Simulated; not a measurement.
Run on F₂ (C2/c, 4 atoms in the cell): relaxation of cell and atoms.

Computed with PBEsol, default PAW files made with PBE (plane waves).

The change in words: atoms on their sites; basis.ecutwfc: 30.9 Ry → 46.3 Ry; relax: default → cell and atoms. Reference geometry:
```yaml
crystal:
  lattice:
    - [2.56910, -1.59194, 0.00000]
    - [2.56910, 1.59194, 0.00000]
    - [-0.56492, 0.00000, 6.63070]
  atoms:
    - { symbol: F, position: [0.59666, 0.91616, 0.60550] }
    - { symbol: F, position: [0.40417, 0.08467, 0.40204] }
    - { symbol: F, position: [0.08467, 0.40417, 0.90204] }
    - { symbol: F, position: [0.91533, 0.59583, 0.09796] }
```

Reference input (self-consistent single point, DFT, PBEsol, plane waves, default PAW files made with PBE): basis.ecutwfc = 30.9 Ry; kpoints.mp_grid.grid = 8 8 3; hamiltonian.xc = pbesol; hamiltonian.pseudopotentials = {kind: paw} (the program's default PAW files); scf.occupations.method = fermi_dirac; scf.occupations.width = 0.0007 Ry. This run's input differs from it in these lines:

Input:
```diff
@@ -6,3 +6,3 @@
   atoms:
-    - { symbol: F, position_ang: [3.544524, 0.508626, 4.014894] }
+    - { symbol: F, position_ang: [3.544525, 0.508626, 3.964892] }
     - { symbol: F, position_ang: [1.028759, -0.508626, 2.665805] }
@@ -11,3 +11,3 @@
 basis:
-  ecutwfc: 30.9 Ry
+  ecutwfc: 46.3 Ry
 kpoints:
@@ -19,2 +19,4 @@
   occupations: { method: fermi_dirac, width: 0.0007 Ry }
+relax:
+  cell: {}
 output:
```

The program printed (abridged):

```
   [... SCF lines of the steps left out ...]
relax step   1: F+E_penalty+E_count = -3190.61870221 eV  Δ(F+E_penalty+E_count) = +0.000e0 eV  max|allowed force component| = 5.246e-1 eV/Å  Δτ_max = 0.0000 Å  P = -0.479 GPa  Ω = 54.237 Å³  (6 SCF iters, dr2 threshold 1.00e-7 eV, accepted)
relax step   2: F+E_penalty+E_count = -3190.64698264 eV  Δ(F+E_penalty+E_count) = -2.828e-2 eV  max|allowed force component| = 2.806e-1 eV/Å  Δτ_max = 0.0316 Å  P = -0.008 GPa  Ω = 57.291 Å³  energy of the carried Pulay correction = -1.012e-3 eV  (6 [...]
   [... lines left out ...]
relax step  14: F+E_penalty+E_count = -3190.68159334 eV  Δ(F+E_penalty+E_count) = -1.756e-5 eV  max|allowed force component| = 2.130e-3 eV/Å  Δτ_max = 0.0011 Å  P = -0.002 GPa  Ω = 74.141 Å³  energy of the carried Pulay correction = -5.586e-4 eV  (7 [...]
relax step  15: F+E_penalty+E_count = -3190.68218598 eV  Δ(F+E_penalty+E_count) = -5.926e-4 eV  max|allowed force component| = 1.507e-3 eV/Å  Δτ_max = 0.0000 Å  P = +0.001 GPa  Ω = 74.141 Å³  stress off target by 1.36e-2 GPa  SCF on the basis [...]
basis re-selected at this cell: Δ(F+E_penalty+E_count) = -5.926e-4 eV, ΔP = +0.003 GPa vs the last step
the relaxation is at rest under the 4 symmetry operations that the run kept from its start: a minimum is not shown …
Stability not checked: this state was not tested for a lower state beside it, because too few of the mixer's solves of this state at the end of the SCF gave a …
Free energy (F): -3190.682186 eV
Internal energy: -3190.682186 eV  (E = F + TS)
   [... lines left out ...]
Fermi energy:    -2.769392 eV
  cell:  # Å, volume = 74.1408 Å³
   [... lines left out ...]
    - [-0.4393515169275031, -1.1360380350732636e-16, 6.684781533761829]
  atoms:
    - { symbol: F, position: [0.5862106926842635, 0.9153932003424248, 0.593728404109934] }
    - { symbol: F, position: [0.41378930731573643, 0.08460679965757514, 0.4062715958900661] }
    - { symbol: F, position: [0.08460679965757516, 0.41378930731573643, 0.9062715958900661] }
    - { symbol: F, position: [0.9153932003424247, 0.5862106926842635, 0.09372840410993394] }
```

The run converged. 

Summary of the result:
```
Property                                                                                                             Result
------------------------------------------------  -------------------------------------------------------------------------
Free energy E − TS (on the zero of these files)                                                               -3190.6822 eV
Top of the valence band (on the code's own zero)                                                                   -4.39 eV
Gap on the k-point mesh                                                                                             3.22 eV
Pressure                                                                                                           0.00 GPa
Largest force (vector length)                                                                                    0.002 eV/Å
Final cell                                        a = 3.541 Å, b = 3.541 Å, c = 6.699 Å, α = 91.80°, β = 91.80°, γ = 62.03°
Final volume per atom                                                                                              18.54 Å³
Relaxation steps                                                                                                         15
```

The starting cell comes from a database of computed structures (which also holds hypothetical and non-ambient phases and stackings), without a prior relaxation at this level. Its lattice was rescaled by up to half a per cent. The relaxation keeps the symmetry of its start, so its end need not be a minimum. The program's pressure includes its estimate of the finite-basis (Pulay) stress. The a and b axes each grew by 17 %, while c hardly changed. Solid F₂ is a molecular crystal held together largely by dispersion, which PBEsol doesn't describe and no correction adds here, so the final volume isn't a reliable prediction.

Cost on one core of a shared machine: roughly 70 s.
